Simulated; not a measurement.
# Worked example: self-consistent single point of ZnGeP2 (I-42d, 8 atoms in the cell) in the unnamed code

Computed with HSE06, default PAW files made with PBE (plane waves; the unnamed code).

Input:

Unnamed-code input:
```yaml
# ZnGeP2
crystal:
  lattice:
    - [-2.73403000, 2.73403000, 5.38997900]
    - [2.73403000, -2.73403000, 5.38997900]
    - [2.73403000, 2.73403000, -5.38997900]
  atoms:
    - { symbol: Zn, position: [0.75000000, 0.25000000, 0.50000000] }
    - { symbol: Zn, position: [0.00000000, 0.00000000, 0.00000000] }
    - { symbol: Ge, position: [0.25000000, 0.75000000, 0.50000000] }
    - { symbol: Ge, position: [0.50000000, 0.50000000, 0.00000000] }
    - { symbol: P, position: [0.12956000, 0.62500000, 0.00456000] }
    - { symbol: P, position: [0.37500000, 0.37956000, 0.50456000] }
    - { symbol: P, position: [0.62044000, 0.12500000, 0.99544000] }
    - { symbol: P, position: [0.87500000, 0.87044000, 0.49544000] }
basis:
  ecutwfc: 420.0
kpoints:
  mp_grid: { grid: [3, 3, 3] }
hamiltonian:
  xc: hse06
  pseudopotentials: { kind: paw }
scf:
  occupations: { method: fixed }
output:
  forces: true
  eigenvalues: true
  stress: true
```

Output, abridged:

```
WARN output.stress: scf.convergence.dr2_threshold = 1e-7 eV (the SCF's general default) is looser than the 8e-10 eV advised for a printed stress (1e-10 eV for …
WARN output.stress: scf.exx.energy_threshold = 1e-6 eV is looser than the 8e-8 eV advised for a stress under a hybrid functional (1e-8 eV for each atom of the …
WARN dft: RAYON_NUM_THREADS=1 ignored (pool sized by the plan → 1); use --threads N
Pseudopotentials: kind: paw
Pseudopotential: Zn, paw, valence charge 12
Pseudopotential: Ge, paw, valence charge 14
Pseudopotential: P, paw, valence charge 5
davidson cushion auto → on  (no smearing: the cushion is to keep the highest requested band from converging to the state above it …
Crystal: 8 atoms, lattice volume = 161.159 Å³
Basis set: ecut = 420 eV, 3115 PW (Γ), exchange–correlation on 90×90×90 points (8 copies of the dense FFT grid, shifted against one another)
Bands: 44, of which v1, the nominal top of the filled ones, is band 36 counted from 1 (35 counted from 0)
Symmetry: 8 space group operations
Space group: I-42d (ITA 122), of the structure as read, at distance tolerance 5.4e-5 Å
k-points: 6 of 27 (time reversal used)
PAW frozen core: Zn, regenerated for the run's functional, and the local potential with it
PAW frozen core: Ge, regenerated for the run's functional, and the local potential with it
PAW frozen core: P, regenerated for the run's functional, and the local potential with it
Initial density: superposition of atomic densities (neutral atoms: chi_scale 0, normalization atom), corrected by the library's trained network
Initial wavefunctions: pseudopotential atomic-orbital guess
Eigensolver: davidson
Functional: x = pbe(κ = 0.804, μ = 0.2195149727645171), c = pbe(β = 0.06672455060314922), warm-up for x = pbe(κ = 0.804, μ = 0.2195149727645171) + 0.25 (exact − pbe) at short range (hse, ω = 0.20786987370883472 Å⁻¹), c = pbe(β = [...]
   [... inner SCF lines left out ...]
SCF 1 stopped early in 3 iterations: F = -18252.516969 eV  dr2 = 4.34e-5
Functional: x = pbe(κ = 0.804, μ = 0.2195149727645171) + 0.25 (exact − pbe) at short range (hse, ω = 0.20786987370883472 Å⁻¹), c = pbe(β = 0.06672455060314922); HSE06 as pw.x's `hse` composes it (authors' and Libxc's form: `xc: wpbeh`)
Exchange kernel: α = 0.2500, screened, ω = 0.2079 Å⁻¹, Wigner–Seitz truncation, v(0) = 1038.6396 eV·Å³, q-mesh 3×3×3, nearest image of the exchange supercell L = 16.40 Å, pair-density grid 24×24×24, without the augmentation charges, whose exchange [...]
SCF 2 stopped early in 6 iterations: F = -18256.289865 eV  dr2 = 1.18e-5
hybrid outer 1: dexx = +3.866e-2 eV, tail = 1.64e-4 eV
Exchange kernel: α = 0.2500, screened, ω = 0.2079 Å⁻¹, Wigner–Seitz truncation, v(0) = 1038.6396 eV·Å³, q-mesh 3×3×3, nearest image of the exchange supercell L = 16.40 Å, pair-density grid 24×24×24, without the augmentation charges, whose exchange [...]
SCF 3 converged in 6 iterations: F = -18256.289345 eV  dr2 = 9.69e-10
hybrid outer 2: dexx = +3.883e-6 eV, tail = 6.23e-8 eV, Δε = 7.34e-3 eV (about 1.97e-4 eV left of the loop's levels), ΔF = 5.51e-3 eV/Å (tail 7.07e-4)
hybrid SCF converged: 2 outer / 12 inner (+3 warm-up), last move |dexx| = 3.88e-6 eV, tail = 6.23e-8 eV
Stability not checked (fock_operator)
Free energy (F): -18256.289345 eV
Frozen-core exchange: fock
Harris-Foulkes:  -18256.289345 eV  (|F-HF|=3.57e-10)
Internal energy: -18256.289345 eV  (E = F + TS)
E sigma→0 (E₀):  -18256.289345 eV
Fermi energy:    6.803478 eV
--- Per-component energies (eV) ---
  E_band       = -428.460406
  E_kinetic    = 761.792811
  E_local      = -9306.651866  (includes V_loc(G=0)·N_el)
  E_nonlocal   = 2206.434869
  E_hartree    = 4003.409432
  E_xc         = -539.888605
  E_vxc        = -384.597531  (∫ρ·V_xc dr)
  E_exx        = -224.804740  (= α·E_x^exact, valence–valence)
  E_paw        = -9887.891037  (= ΣΔE_a)
  E_vpaw       = -1262.648134  (= ΣTr[D̂ρ^β])
  E_aug_tail   = -0.000100  (compensation charges beyond the density's cutoff)
  E_ewald      = -5268.938088
  E_core_change = 0.247978  (= ΣΔE_core)
  E_smearing   = -0.000000  (= −TS)
  E_closure    = 0.000001  (closes the sum)
  Σ components = -18256.289345   (vs F -18256.289345, Δ=0.00e0)
--- Forces (eV/Å), atoms counted from 1 ---
  atom   1  Zn     0.00000000    -0.00000000     0.00000000
  atom   2  Zn     0.00000000     0.00000000     0.00000000
  atom   3  Ge     0.00000000    -0.00000000     0.00000000
  atom   4  Ge     0.00000000     0.00000000     0.00000000
  atom   5  P     -0.00000000     0.20087130     0.00000000
  atom   6  P      0.20087130    -0.00000000     0.00000000
  atom   7  P     -0.00000000    -0.20087130     0.00000000
  atom   8  P     -0.20087130    -0.00000000     0.00000000
  max |Σ_I F_I| component: 5.55e-17 eV/Å
--- Stress (GPa, compression-positive) ---
       -0.142196       0.000000       0.000000
       -0.000000      -0.142196       0.000000
        0.000000       0.000000      -0.438387
  P = ⅓ Tr σ = -0.2409 GPa (-2.409 kbar)
  The stress holds the Pulay correction. Without it, at fixed plane waves, as pw.x and ABINIT print it: P = -0.3087 GPa
--- Band table (eV; the first three rows and the last of 6) ---
  k-point 0: bands = ["-21.1461", "-21.1442", "-21.1442", "-21.1408", "-21.1344", "-21.1344", "-21.1091", "-21.1063", "-21.1039", "-21.1011", "-7.6518", "-4.4381", "-4.4368", "-4.4368", "-3.2730", "-1.8348", "-1.8123", "-1.8123", "-1.7116", [...]
  k-point 1: bands = ["-21.1458", "-21.1446", "-21.1416", "-21.1399", "-21.1367", "-21.1364", "-21.1080", "-21.1067", "-21.1031", "-21.1017", "-6.8985", "-5.5778", "-4.9440", "-4.6185", "-2.2874", "-2.0148", "-1.8199", "-1.8188", "-1.7029", [...]
  k-point 2: bands = ["-21.1459", "-21.1448", "-21.1434", "-21.1402", "-21.1366", "-21.1337", "-21.1086", "-21.1068", "-21.1032", "-21.1013", "-7.1590", "-5.4802", "-4.7397", "-4.5796", "-2.5084", "-2.0010", "-1.8421", "-1.7999", "-1.7491", [...]
  k-point 5: bands = ["-21.1460", "-21.1448", "-21.1433", "-21.1417", "-21.1355", "-21.1331", "-21.1084", "-21.1078", "-21.1022", "-21.1016", "-6.5887", "-6.2249", "-5.1324", "-4.4454", "-2.1545", "-2.1340", "-1.8202", "-1.7947", "-1.7782", [...]
```

The run converged, with 15 iterations in all over 3 SCF loops.

The starting cell comes from a database of computed structures (which also holds hypothetical and non-ambient phases and stackings), without a prior relaxation at this level. Its lattice was rescaled by a random factor within 2.5 % of one. The unnamed code's pressure includes its estimate of the finite-basis (Pulay) stress. The gap between the band edges on this 3×3×3 mesh is 2.08 eV. Another mesh or the band path of this cell gives a smaller gap, so this gap is not converged in the mesh.

Cost on one core of a shared machine: roughly 2 min.
